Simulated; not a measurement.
## Defect calculation: O vacancy + Gd on the Hf site + Gd on the Hf site (V_O+Gd_Hf+Gd_Hf) in metastable polar orthorhombic HfO2

Method: PBE, PAW (plane waves to 420 eV). A supercell of 96 sites (2×2×2 repeats of a cell of 12 atoms) was used; the energies come from a 2×2×2 shifted sampling of its zone. Sites at the start: the O(1) site; Hf 2.15 Å away; Hf 2.16 Å away. Energies of charged states are corrected for periodic images (point charge plus alignment at distant sites). Dielectric constants: PBE linear response of the host. Host gap at this level: 4.36 eV. Finite-size and sampling errors can reach tenths of an eV here. The semilocal functional narrows the gap, so deep levels can fall outside it. Spin–orbit coupling is left out, which matters for these heavy elements, and no Hubbard U is applied to the open shells. Each state is the lowest found from its start.

The name describes the start; the neighbours show where the atoms ended.

Charges with a result: +1, 0, −1. Others weren't obtained, and one of them could lie lower, also by skipping a charge.

| charge | moment (μB) | point group | largest move off a lattice site (Å) | neighbours of the last Gd atom of the defect at the end (Å) | image correction with alignment (eV) |
|---|---|---|---|---|---|
| +1† | 13.0 | – | 0.35 | O 2.15, O 2.17, O 2.26, O 2.30, O 2.33, O 2.37, O 2.95 | -0.08 |
| 0 | 14.0 | C1 | 0.35 | O 2.15, O 2.18, O 2.27, O 2.29, O 2.33, O 2.37, O 2.99 | 0.00 |
| −1 | 13.0 | C1 | 0.20 | O 2.18, O 2.20, O 2.29, O 2.30, O 2.37, O 2.37, O 3.08 | 0.20 |

† Not settled in this cell, so no level is given: charge +1: carriers not clearly localised, level within 0.1 eV of a band edge or past it.

Point groups are those of the whole cell at tolerances of 0.03 and 0.1 Å ("near" where only the looser one holds); none is given for unsettled states.

Starting moments that weren't kept: charge +1 began with 7 μB and ended with 13.0; charge 0 began with 6 μB and ended with 14.0; charge −1 began with 7 μB and ended with 13.0.

Transition levels above the valence-band maximum: ε(0/−1) = 2.87 eV. With a charge missing or unsettled, these needn't be thermodynamic levels.

Flagged in the runs: a host whose relaxation on this sampling wasn't shown to rest, a strain field that reaches the edge of the cell.

All states together cost about 11 core-hours (a rough figure).
